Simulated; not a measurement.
Cell and atoms of amorphous Al₁₂As₁₂Se₃₆: The frame is taken from the quench, at a set temperature of 300 K (mean kinetic temperature of the stretch 310 K), run with the CHGNet potential and a short-range wall. The volume is set by the preparation, not predicted. It is a model cell: composition and starting density were chosen by hand, and all elements were melted together. Levels lie close to the Fermi energy in this frame, and no moments were tried. The stretch lasted under a few ps.

```
AlAsSe3
1.0
   11.91628     0.00000     0.00000
    0.00000    11.91628     0.00000
    0.00000     0.00000    11.91628
Al As Se
12 12 36
Direct
  0.19542   0.08039   0.92476
  0.13777   0.93858   0.49394
  0.00500   0.75340   0.28118
  0.18478   0.05647   0.25093
  0.75562   0.37790   0.87278
  0.17416   0.92245   0.73423
  0.42631   0.21320   0.41858
  0.25804   0.39720   0.19807
  0.23756   0.13936   0.58309
  0.61555   0.60069   0.85724
  0.97187   0.89987   0.09449
  0.07087   0.49761   0.37418
  0.63987   0.42657   0.14215
  0.64613   0.87532   0.91991
  0.33473   0.63879   0.15521
  0.57448   0.78985   0.64494
  0.20567   0.61494   0.64383
  0.05136   0.73196   0.88627
  0.58805   0.09025   0.58176
  0.14458   0.33542   0.90925
  0.61350   0.02508   0.08488
  0.76873   0.61126   0.30956
  0.99530   0.34699   0.72858
  0.69056   0.27637   0.35989
  0.31970   0.95277   0.58289
  0.63380   0.64193   0.45370
  0.02966   0.85030   0.63555
  0.70726   0.91869   0.57933
  0.39622   0.63102   0.61278
  0.17862   0.86098   0.30650
  0.14245   0.42841   0.55870
  0.54338   0.06083   0.38479
  0.73216   0.67428   0.69946
  0.90728   0.86800   0.90612
  0.48581   0.74505   0.91388
  0.84995   0.21636   0.76646
  0.73909   0.28564   0.05711
  0.23513   0.88347   0.92514
  0.32385   0.24508   0.90647
  0.83368   0.42852   0.36334
  0.37250   0.27422   0.61769
  0.85738   0.88840   0.24653
  0.18759   0.52789   0.86780
  0.38799   0.47148   0.05358
  0.10682   0.12231   0.73778
  0.57616   0.41997   0.79077
  0.10168   0.12970   0.43217
  0.52838   0.38953   0.36647
  0.33849   0.19588   0.23568
  0.06916   0.09154   0.08921
  0.95077   0.65514   0.44720
  0.06675   0.40148   0.19699
  0.29419   0.54176   0.32817
  0.90161   0.51358   0.80900
  0.72814   0.56924   0.02868
  0.56358   0.05638   0.88195
  0.53108   0.72370   0.18789
  0.71093   0.25912   0.56384
  0.03062   0.68720   0.08575
  0.46178   0.91496   0.15921
```

These are PBE-D3(BJ), scalar-relativistic without spin-orbit coupling, PAW (unnamed code default set, large-core Se) (plane waves to 420 eV) values and carry that method's errors. Sampling: one k-point at (1/4, 1/4, 1/4); Fermi-Dirac width 0.05 eV; no spin polarisation. One k-point is coarse where levels lie close to the Fermi energy, as here: forces can move by some tenths of an eV/Å on a denser mesh.

Q: What static pressure (without the ions' kinetic part) does the frame have on this sampling and cutoff?

A: -0.41 GPa

Q: Predict the force on each atom.

A: 
```
atom     Fx     Fy     Fz
----  -----  -----  -----
Al1    0.30   0.69  -0.20
Al2    0.03  -0.48  -0.46
Al3   -0.66   0.83   0.07
Al4    0.08   0.90   0.38
Al5   -0.04   0.07  -0.27
Al6    1.13   0.87   0.25
Al7    0.02   1.43   0.48
Al8    0.97  -0.96  -0.33
Al9    0.58   0.38   0.65
Al10   0.11  -0.13  -0.15
Al11   0.06  -0.21  -1.03
Al12   0.30  -0.14   0.44
As13  -0.60   0.88  -0.23
As14  -0.25   0.45   0.20
As15   0.62   0.70  -0.44
As16   0.26   0.20   0.27
As17   0.66  -0.49   0.30
As18  -0.09   0.06   0.46
As19   0.26   0.00   0.23
As20  -0.42   0.91  -0.16
As21  -0.02  -0.58  -1.12
As22  -0.45   0.37   0.58
As23   0.15   0.61   0.66
As24   0.22  -0.45   0.11
Se25  -0.05  -0.36   0.31
Se26  -0.02  -0.26  -0.52
Se27  -1.12  -0.79  -0.64
Se28   0.73   0.79   0.05
Se29  -1.03  -0.47  -0.01
Se30   0.68  -0.40   0.34
Se31  -0.16   0.39  -0.81
Se32   0.18  -0.33   0.35
Se33  -0.40  -0.09   0.32
Se34  -0.41   0.72  -0.49
Se35   0.14   0.11  -0.61
Se36  -0.55   0.28   0.86
Se37   0.37  -0.99  -0.44
Se38   0.24  -0.21  -0.83
Se39  -0.32  -0.52   0.28
Se40   0.08  -0.40   0.20
Se41   0.53  -0.62  -1.39
Se42  -0.22   0.06   0.72
Se43   0.58  -0.15  -0.37
Se44   0.20  -0.28   0.26
Se45  -0.14  -1.03   0.54
Se46  -0.01  -0.26   0.24
Se47  -0.55  -0.08  -0.16
Se48  -0.65  -0.22   0.11
Se49  -0.53   0.15  -0.49
Se50  -0.48  -0.36  -0.09
Se51   0.94  -0.02  -1.01
Se52  -1.00  -0.27   0.02
Se53  -0.06   0.47   1.26
Se54   0.08  -0.49  -0.01
Se55   0.27   0.45  -0.24
Se56   0.07  -0.19   0.58
Se57  -0.69   0.27   0.35
Se58  -0.11  -0.45  -0.25
Se59   0.44  -0.24   0.58
Se60  -0.27  -0.13   0.26
```
(forces in eV/Å)
